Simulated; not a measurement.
**Hf: energy against strain**

Hf (hcp, P6_3/mmc, 22.548 Å³/atom and stress up to 0.01 GPa in the relaxed cell, c along z) under a strain ε along a direction in the basal plane (axis x), the other axes held. PBE in a plane-wave DFT program (PAW, default set), 420 eV, 21×21×12 Γ-centred mesh, Fermi-Dirac smearing 0.10 eV; ions are relaxed, or left where forces stay under 0.02 eV/Å, within the symmetry of each cell.

Here s stands for strain and y for E less E0.

| strain (%) | E less E0 (meV/atom) |
|---|---|
| -3.00 | ? |
| -1.50 | 2.91 |
| -1.00 | 1.26 |
| -0.50 | 0.30 |
| 0.00 | 0.00 |
| 0.50 | 0.33 |
| 1.00 | 1.27 |
| 1.50 | 2.80 |

### Question
Fit y against s with a parabola, and predict the withheld value at s = -3.00.

### Answer
Least squares gives y = -0.002 - 0.0200·s + 1.2695·s². Residuals (row less fit): 0.026, -0.028, -0.025, 0.002, 0.025, 0.022, -0.024; standard error 0.031 (degrees of freedom: 4). Twice the quadratic coefficient over the volume, 2 × 1.2695 meV × 10⁴ × 0.1602 / 22.548 Å³, is the elastic constant C11 = about 180 GPa. At the withheld row, y = -0.002 - 0.0200 × (-3.0) + 1.2695 × (-3.0)² = 11.484 meV/atom. The calculation gives 12.11 meV/atom, 0.626 meV/atom above the prediction (5.2 % of the range of y in the table). The row lies outside the fitted rows, so this is an extrapolation. From the scatter of the fitted rows alone, a prediction at this place has a standard error of 0.117 meV/atom, so the miss is 5.4 times that.

A polynomial of degree 3 through the 12 other runs of the series gives 12.12 there, so most of the miss is curvature that the fit leaves out. In a metal these values are sensitive to mesh and smearing; energies are taken to zero smearing, stresses follow the free energy. Rows are the converged runs of the series near zero and its far end; series whose fitted rows scatter by over a few per cent of the range, as at a crossing or softening among them, aren't shown in this form, nor equations of state whose B0' disagrees with the runs' pressures. Most that stay on the fit to the last digits aren't either.
